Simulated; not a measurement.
## MoTe2, response to strain

The reference is MoTe2 in the 2H-MoS2 type structure (space group P6_3/mmc, No. 194; layered, stacked along the Cartesian z axis).

```
CELL_PARAMETERS angstrom
      3.54193     0.00000     0.00000
     -1.77097     3.06740     0.00000
      0.00000     0.00000    14.18201
ATOMIC_POSITIONS crystal
  Mo 0.33333 0.66667 0.75000
  Mo 0.66667 0.33333 0.25000
  Te 0.33333 0.66667 0.12347
  Te 0.66667 0.33333 0.62347
  Te 0.66667 0.33333 0.87653
  Te 0.33333 0.66667 0.37653
```

Cartesian axes are those of the cell as printed.

Strains are applied to the cell and any free atomic positions relax.

Level of theory: r2SCAN+rVV10 (PAW, no spin-orbit coupling), earlier PAW set.

Notes on the quantities. pressure: mean of the normal stresses, compression positive.

```json
[
 {"variant": "base", "largest internal atomic displacement": "–", "pressure": "0.00 GPa", "band gap": "0.87 eV"},
 {"variant": "isotropic strain −2.54 %", "largest internal atomic displacement": "0.070 Å", "pressure": "4.25 GPa", "band gap": "___"},
 {"variant": "isotropic strain −1.26 %", "largest internal atomic displacement": "0.036 Å", "pressure": "1.89 GPa", "band gap": "0.84 eV"},
 {"variant": "isotropic strain −0.62 %", "largest internal atomic displacement": "0.017 Å", "pressure": "___", "band gap": "0.86 eV"},
 {"variant": "tensor shear ε_yz = −0.45 %", "largest internal atomic displacement": "0.015 Å", "pressure": "0.01 GPa", "band gap": "0.87 eV"}
]
```

Question: Complete the table.

Answer: 
- isotropic strain −2.54 %, band gap: 0.78 eV
- isotropic strain −0.62 %, pressure: 0.89 GPa

With Te present, leaving out spin-orbit coupling can change the band edges. No phonon test of stability was made.
